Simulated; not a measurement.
An input (Kohn–Sham DFT with the PBE functional, run with PAW and 420 eV plane waves, scalar-relativistic without spin-orbit coupling):

Input:
```yaml
crystal:
  lattice:
    - [4.0297996454, 0, 0]
    - [0, 4.0297996454, 0]
    - [0, 0, 4.066286765]
  atoms:
    - { symbol: K, position: [0, 0, 0] }
    - { symbol: Mg, position: [0.5, 0.5, 0.5] }
    - { symbol: F, position: [0.5, 0, 0.5] }
    - { symbol: F, position: [0, 0.5, 0.5] }
    - { symbol: F, position: [0.5, 0.5, 0] }
basis: { ecutwfc: 420, ecutrho_ratio: 4, xc_grid: 2, fft_grid_basis: typed }
kpoints: { mp_grid: { grid: [8, 8, 8] } }
hamiltonian:
  xc: pbe
  dispersion: none
  pseudopotentials: { kind: paw }
scf: { occupations: { method: fermi_dirac, width: 0.05 } }
relax: { f_tol: 0.005, max_steps: 50, cell: { stress_tol: 0.01, fix: [a, b, gamma] } }
output: { forces: true, stress: true }
checkpoint: { write: state.ck, write_every: 1000 }
```

Which symmetry and how many k-points will the program report, and about how many plane waves at Γ?

Space group P4/mmm (ITA 123) with 16 operations, k-points 75 of 512, and 1309 plane waves at Γ.

And the final pressure?

0.56 GPa (compression positive).

The cells carry an imposed strain or load. Whether these cells are dynamically stable was not tested. The cell was made from KMgF3 in the cubic perovskite structure (space group Pm-3m, No. 221) by this change: biaxial strain −0.60 %, plane normal [001], relaxed out of plane.
